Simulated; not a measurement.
The reference is YN in the rock salt structure (space group Fm-3m, No. 225).

```yaml
crystal:
  lattice:
    - [0.00000, 2.40990, 2.40990]
    - [2.40990, 0.00000, 2.40990]
    - [2.40990, 2.40990, 0.00000]
  atoms:
    - { symbol: Y, position: [0.00000, 0.00000, 0.00000] }
    - { symbol: N, position: [0.50000, 0.50000, 0.50000] }
```

Cartesian axes are those of the cell as printed.

Level of theory: LDA, PAW, 420 eV (no spin-orbit coupling).

Base values:

| Item | Value |
|---|---|
| Pressure | 0.0 GPa |
| Shortest interatomic distance | 2.410 Å |
| Band gap | zero |

Now apply this change: uniaxial strain ε_zz = −0.50 %, all other strain components held at zero, atoms relaxed at fixed cell.

Q: Predict the new pressure.

A: The pressure (mean of the normal stresses, compression positive) goes from zero to 0.9 GPa.

Q: What does the calculation give for the energy relative to the base after the change?

A: The energy increases by 0.4 meV/atom.

Q: What happens to the shortest interatomic distance?

A: The shortest interatomic distance shrinks by 0.012 Å to 2.398 Å.

Q: Estimate the effect on the band gap.

A: The band gap stays zero.

The mesh was chosen for an insulator and is coarse for the gapless case. No phonon test of stability was made. The final runs are not spin-polarised. Gaps under 0.05 eV, about the width of the smearing, are given as zero. A zero or small gap of YN can be the functional's error rather than a property of the material.
